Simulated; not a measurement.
Start from CsPbCl₃ in the cubic perovskite structure (space group Pm-3m, No. 221; a = 5.736 Å). Axes: x, y, z lie along the cube axes.

Modification: tensor shear ε_xy = +0.67 % (engineering shear γ = 0.0134); the atoms relax in the strained cell.

All numbers come from PBE/PAW, no spin-orbit coupling.

Problem. Give the band edges at the high-symmetry points of the new zone, measured from its valence-band maximum.

Solution. 
```json
[
 {"point": "Γ", "valence edge (eV)": "-2.03", "conduction edge (eV)": "3.67"},
 {"point": "Y", "valence edge (eV)": "-0.70", "conduction edge (eV)": "2.70"},
 {"point": "C₀", "valence edge (eV)": "-0.70", "conduction edge (eV)": "2.70"},
 {"point": "Σ₀", "valence edge (eV)": "-0.70", "conduction edge (eV)": "2.70"},
 {"point": "Z", "valence edge (eV)": "-1.44", "conduction edge (eV)": "3.14"},
 {"point": "A₀", "valence edge (eV)": "0.00", "conduction edge (eV)": "2.19"},
 {"point": "E₀", "valence edge (eV)": "0.00", "conduction edge (eV)": "2.19"},
 {"point": "T", "valence edge (eV)": "0.00", "conduction edge (eV)": "2.18"},
 {"point": "S", "valence edge (eV)": "-1.44", "conduction edge (eV)": "3.14"},
 {"point": "R", "valence edge (eV)": "-0.70", "conduction edge (eV)": "2.72"}
]
```

The gap is 2.18 eV, direct at T.

With Pb present, leaving out spin-orbit coupling can change the band edges. No phonon test of stability was made. Many cubic perovskites are stable only at high temperature; tilts and polar distortions were not tested. This is not the structure that CsPbCl3 has at room temperature and ambient pressure. k-point labels follow each cell's own Brillouin zone.
